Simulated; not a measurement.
**Mg2Ge under a change: uniaxial strain ε_zz = +2.50 %**

The reference is Mg$_{2}$Ge in the anti-fluorite structure (space group Fm-3m, No. 225; a = 6.4212 Å). Axes: x, y, z lie along the cube axes.

One thing is altered: the cell is stretched by 2.50 % along z with no lateral relaxation; the atoms relax in the strained cell.

Level of theory: plane-wave PAW DFT at the PBE level (unnamed code 420 eV), no SOC. Γ-centred 9×9×9 mesh, Fermi–Dirac width 0.05 eV.

- Volume per atom: 22.62 Å³ (base 22.06 Å³)
- Space group: I4/mmm (No. 139) (base Fm-3m (No. 225))
- Shortest interatomic distance: 2.804 Å (base 2.780 Å)
- Energy relative to the base (free energy F): +4.4 meV/atom
- Band gap: 0.12 eV (base 0.17 eV)
- Gap character: indirect, Γ → X
- Smallest direct gap: 0.77 eV (base 0.95 eV)
- Electron mass: 0.54 mₑ along x, 0.19 mₑ along y, 0.20 mₑ along z (at X) (base 0.55 mₑ along k, 0.19 mₑ across (at X))
- Valence-band top at Γ (three highest levels, from the VBM): 0.00, 0.00, -0.11 eV (base 0.00, 0.00, 0.00 eV)
- Valley order (the lowest conduction-band minima on the path, energy above the VBM, named in the base's zone): X along [100] 0.12 eV; X along [001] 0.22 eV; Γ 0.77 eV; L along [1-11] 0.78 eV (base X along ⟨100⟩ 0.17 eV; L along ⟨111⟩ 0.94 eV; Γ 0.95 eV)
- Stress (xx, yy, zz, yz, xz, xy; compression positive): (-0.47, -0.47, -2.53, 0.00, 0.00, 0.00) GPa

Cost of the whole job for the changed cell (relaxation, final SCF and bands): roughly 14 core-seconds.

Masses are band curvatures over ±0.01 Å⁻¹ around the edge. Along k means along the line from Γ to the band edge. Whether these cells are dynamically stable was not tested. A zero or small gap of Mg2Ge can be the functional's error rather than a property of the material. k-point labels follow each cell's own Brillouin zone.
